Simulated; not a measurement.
# HfO$_{2}$ (space group P4_2/nmc, No. 137)

```
CELL_PARAMETERS angstrom
      3.60482     0.00000     0.00000
      0.00000     3.60482     0.00000
      0.00000     0.00000     5.26502
ATOMIC_POSITIONS crystal
  Hf 0.00000 0.00000 0.00000
  Hf 0.50000 0.50000 0.50000
  O  0.00000 0.50000 0.19324
  O  0.00000 0.50000 0.69324
  O  0.50000 0.00000 0.30676
  O  0.50000 0.00000 0.80676
```

Level of theory: PBE, no spin-orbit coupling, earlier PAW set. Settings: 9×9×6 k-points, 0.05 eV Fermi–Dirac smearing.

```json
{
  "volume_per_atom": "11.40 Å³",
  "density": "10.22 g/cm³",
  "band_gap": "4.67 eV, indirect, Z → Γ",
  "Electron mass (principal values)": "0.88, 0.88, 1.0 mₑ",
  "total_energy": "-5620.789 eV/atom (σ→0; compares only within this code and set-up)"
}
```

Spin-orbit coupling, missing from the scalar runs, can matter with Hf. Effective masses come from finite differences of ±0.01 Å⁻¹. Whether these cells are dynamically stable was not tested. This is not the structure that HfO2 has at room temperature and ambient pressure.
